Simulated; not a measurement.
## MoSe2: element substitutions

The parent structure is MoSe2 in the 2H-MoS2 type structure (space group P6_3/mmc, No. 194; a = 3.228 Å, c = 12.346 Å; layered, stacked along the Cartesian z axis).

Each row replaces one element on all its sites; cell and atoms are relaxed.

Calculations: Kohn–Sham DFT with the PBEsol-D3(BJ) functional, run with PAW and 420 eV plane waves, no SOC, earlier PAW set.

| variant | c/a ratio | band gap | volume per atom |
|---|---|---|---|
| base | 3.825 | 0.54 eV | 18.56 Å³ |
| Mo → Re | 4.038 | zero | 17.64 Å³ |
| Se → Te | 3.882 | 0.33 eV | 22.69 Å³ |
| Mo → W | 3.842 | 0.68 eV | 18.70 Å³ |

Spin-orbit coupling, missing from the scalar runs, can matter with Te and W. Stability against distortions was not tested. As relaxed here, ReSe2 is a hypothetical phase, not in the database extracts checked. The final runs are not spin-polarised. ReSe2 has a high density of states at the Fermi level and may be magnetic at this level.
